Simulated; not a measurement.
**Step by step: formation energy of the neutral 2 As_Si in Si (diamond, Fd-3m)**

We look at the formation energy of the neutral 2 As_Si in Si (diamond, Fd-3m). Reaction: 46 Si (diamond) + 2 As (R-3m) → cell A.

A: a supercell of 48 sites of Si (diamond, Fd-3m) with two times As on a Si site (4 Si at 2.41 Å); the closest two of these centres are 3.8 Å apart; the cell measures only 5.42 × 5.42 × 32.53 Å, so with their periodic images the two As fill a whole (001) atomic layer, and the energy is that of such a sheet (per two As), not of isolated As atoms or an isolated pair; spin state with PBE: run without spin.

Method: PAW, neutral cells at 0 K with nuclei at rest, on structures from PBE+D3(BJ). The program runs with its default PAW set. Other levels take these structures. The lattices are those relaxed with PBE+D3(BJ), so at other levels the solids can be strained. Larger cells are relaxed from a start prepared with the learned potential CHGNet, on a coarser mesh till forces fall under 0.03 eV/Å, which some starts already meet. The PAW files were made for PBE and serve at the other functionals too. Space groups of crystals are read within 0.01 Å. Mesh and cell size may move defect energies by 0.1 eV or more.

Total energies of the cells in eV, at zero smearing width. They compare only within one column; the weights balance every element.

```csv
cell,atoms,weight,r2SCAN+D4
A: Si:2 As_Si,48,+1,-39130.60724
Si (diamond),48,−23/24,-30680.85566
As (R-3m),2,−1,-9729.42209
```

r2SCAN+D4: (-39130.60724) − 23/24 × (-30680.85566) − (-9729.42209) = 1.302 eV.
